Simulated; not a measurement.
The parent structure is TaN (space group P-6m2, No. 187; a = 2.9362 Å, c = 2.8849 Å).

Structures relaxed with r2SCAN (PAW; 500 eV plane waves; no spin-orbit coupling), earlier PAW set.

Base:

Simulated powder pattern, Mo Kα, λ = 0.71073 Å (kinematic, ideal powder, no thermal factors, no anomalous dispersion; the 10 strongest lines at most, above 2 %, up to 2θ = 40°):

```tsv
2θ (°)	I/Imax (%)	hkl
14.15	38	(001)
16.07	92	(100)
21.47	100	(101)
28.02	25	(110)
28.52	7.8	(002)
31.52	28	(111)
32.46	13	(200)
32.91	26	(102)
35.57	22	(201)
```

After one change:

Simulated powder pattern, Mo Kα, λ = 0.71073 Å (kinematic, ideal powder, no thermal factors, no anomalous dispersion; the 10 strongest lines at most, above 2 %, up to 2θ = 40°):

```tsv
2θ (°)	I/Imax (%)
14.20	38
16.13	92
21.55	100
28.13	25
28.62	7.8
31.64	28
32.60	13
33.03	26
35.71	22
```

Q: Which change produced these results?
A. pressure −2 GPa
B. pressure 4.2 GPa
C. pressure 45 GPa
D. pressure 30 GPa

A: B, pressure 4.2 GPa. Its volume per atom is 10.65 Å³ against 10.77 Å³, and its space group is P-6m2 (No. 187).

The mesh was chosen for an insulator and is coarse for the gapless case. Load acts through the strain it causes; cell and atoms are relaxed under it. No phonon test of stability was made. Competing high-pressure phases were not computed. All final runs are without spin polarisation. This is not the structure that TaN has at room temperature and ambient pressure.
